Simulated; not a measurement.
**ZnO-ML (1×1) on MoS2 (1×1), started at antiparallel, no shift (MoS2 trigonal-prismatic (1H); facing Zn atop S, held by symmetry; ZnO-ML a predicted or substrate-bound sheet, here free; layers strained to one cell)**

Values marked by level come from PBE+D3(BJ) (plane waves to 420 eV, PAW); PBE+D3(BJ) with spin-orbit coupling (plane waves to 420 eV, PAW); HSE06 (plane waves to 420 eV, PAW). Geometries and values that name no level are of the first. Values not marked SOC have no spin–orbit coupling; the runs are not spin-polarised; PBE gaps are too small against experiment. Its k-point mesh 12×12×1, Fermi–Dirac width 0.01 eV. HSE06 ran on meshes of its own (9×9×1); its edges and gaps are taken over the mesh and over extra points off it, mostly where PBE has its edges. A dipole correction is on.

| Quantity | Value |
|---|---|
| gap between facing atomic planes | 2.95 Å |
| step of the vacuum level across the stack (top less bottom) | +0.59 eV |
| in-plane strain of ZnO-ML against the same sheet relaxed alone | -3.6 % |
| interaction energy of the frozen layers | -28.7 meV/Å² |
| interaction energy without the D3 term at this geometry | +2.0 meV/Å² |
| PBE gap over the mesh and listed points off it | 0.24 eV, indirect (lowest direct gap 1.29 eV) |
| valence and conduction edges under the vacuum level of the lower face | 4.40 and 4.16 eV |
| HSE06 gap at the same geometry | 1.10 eV |
| PBE+SOC gap at the same geometry | 0.19 eV |
| valence and conduction offsets, upper less lower, from the shift of the potential inside the sheets | +1.53 and +1.37 eV |
| pair of offsets from the separate layers' vacuum levels | +1.45 and +1.29 eV |
| alignment | type II (staggered) |

```xyz
5
Lattice="3.1540 0.0000 0.0000 -1.5770 2.7314 0.0000 0.0000 0.0000 24.4700" Properties=species:S:1:pos:R:3 pbc="T T T"
S      1.5770     0.9105     9.1368
Mo     0.0000     1.8210    10.7041
S      1.5770     0.9105    12.2680
Zn     1.5770     0.9105    15.2163
O      0.0000     1.8210    15.2948
```
